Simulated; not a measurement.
The boundary is one mirror-built cell; no search for the lowest one was made.

System: mirror twin boundary on (101) in Ru (P6_3/mmc), close pairs merged, in-plane lattice of the filed cell; relaxed on a coarser mesh with the in-plane cell held.

Data:

```xyz
39
Lattice="2.7078 0.0000 0.0000 -1.3539 4.8699 0.0000 0.0000 0.0000 40.9166" Properties=species:S:1:pos:R:3 pbc="T T T"
Ru    -0.7898     3.9548     0.9954
Ru     0.5642     2.1723     2.5180
Ru     0.5642     4.8071     2.9917
Ru    -0.7898     3.2641     4.6352
Ru     0.5642     1.0533     5.0195
Ru     0.5642     4.4199     6.7318
Ru     1.9181     2.1642     7.0779
Ru     0.5642     0.6669     8.8066
Ru     0.5642     3.2934     9.1509
Ru     1.9181     1.7961    10.8796
Ru    -0.7898     4.4227    11.2240
Ru     0.5642     2.9254    12.9527
Ru     1.9181     0.6820    13.2970
Ru    -0.7898     4.0546    15.0257
Ru     0.5642     1.8010    15.3729
Ru     1.9181     0.3109    17.1125
Ru    -0.7898     2.9297    17.4347
Ru     0.5642     1.4356    19.1542
Ru     0.5642     4.0171    19.5460
Ru     1.9181     2.5817    21.4537
Ru     0.5642     0.3379    21.4537
Ru     0.5642     4.0171    23.3615
Ru     0.5642     1.4356    23.7532
Ru    -0.7898     2.9297    25.4728
Ru     1.9181     0.3109    25.7950
Ru     0.5642     1.8010    27.5346
Ru    -0.7898     4.0546    27.8817
Ru     1.9181     0.6820    29.6105
Ru     0.5642     2.9254    29.9548
Ru    -0.7898     4.4227    31.6835
Ru     1.9181     1.7961    32.0278
Ru     0.5642     3.2934    33.7565
Ru     0.5642     0.6669    34.1009
Ru     1.9181     2.1642    35.8296
Ru     0.5642     4.4199    36.1756
Ru     0.5642     1.0533    37.8879
Ru    -0.7898     3.2641    38.2722
Ru     0.5642     4.8071    39.9157
Ru     0.5642     2.1723    40.3895
```

The periodic cell holds two different boundaries, at z = 1.0 and 21.5 Å. The junction runs along z from 11.05 to 29.78 Å, between leads of Ru, and crosses only the one at 21.5 Å.

The resistance of the junction is A R = A (h/e²)[1/T − 1/(2N₁) − 1/(2N₂)] a spin, with T the transmission and N₁, N₂ the leads' channels in a cell of area A; the spins conduct in parallel.

Values are means of three energies within 0.05 eV of the Fermi level, on a potential converged at a Fermi-Dirac width of 0.05 eV. Resistances leave out the leads' Sharvin resistance. Spin-orbit coupling is left out.

### Question
State the specific resistance of the junction and the share of channels that pass according to PBE.

### Answer
AR = 0.27 × 10⁻¹⁵ Ω m²; 70 % of the channels of the narrower lead pass.
